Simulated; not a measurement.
The reference is GeSe in the GeS type structure (space group Pnma, No. 62; a = 10.9614 Å, b = 3.8757 Å, c = 4.4321 Å).

Structures relaxed with PBE-D3(BJ), without spin-orbit coupling.

Base:

Simulated powder pattern, Mo Kα, λ = 0.71073 Å (kinematic, ideal powder, no thermal factors, no anomalous dispersion; the 8 strongest lines at most, above 2 %, up to 2θ = 40°):

```json
[
 {"2θ (°)": "11.84", "I/Imax (%)": "18", "hkl": "(201)"},
 {"2θ (°)": "14.48", "I/Imax (%)": "100", "hkl": "(111)"},
 {"2θ (°)": "14.90", "I/Imax (%)": "43", "hkl": "(400)"},
 {"2θ (°)": "17.93", "I/Imax (%)": "27", "hkl": "(311)"},
 {"2θ (°)": "21.13", "I/Imax (%)": "19", "hkl": "(020)"},
 {"2θ (°)": "21.62", "I/Imax (%)": "13", "hkl": "(302)"},
 {"2θ (°)": "23.40", "I/Imax (%)": "33", "hkl": "(511)"},
 {"2θ (°)": "25.96", "I/Imax (%)": "19", "hkl": "(420)"}
]
```

After one change:

Simulated powder pattern, Mo Kα, λ = 0.71073 Å (kinematic, ideal powder, no thermal factors, no anomalous dispersion; the 12 strongest lines at most, above 2 %, up to 2θ = 40°):

| 2θ (°) | I/Imax (%) |
|---|---|
| 15.91 | 100 |
| 16.18 | 43 |
| 19.63 | 56 |
| 21.41 | 19 |
| 22.22 | 21 |
| 25.54 | 24 |
| 26.96 | 16 |
| 27.61 | 21 |
| 31.05 | 12 |
| 35.21 | 14 |
| 35.60 | 9.3 |
| 37.51 | 7.6 |

### Question
What was done to the base?
A) −2 GPa
B) 15 GPa
C) 7 GPa
D) −1 GPa

### Answer
B, 15 GPa. Its volume per atom is 17.81 Å³ against 23.54 Å³, and its space group is Pnma (No. 62).

Relaxations keep the symmetry of their start, so a distortion to a lower symmetry or another phase is not found. So far from ambient conditions the real material may have changed phase.
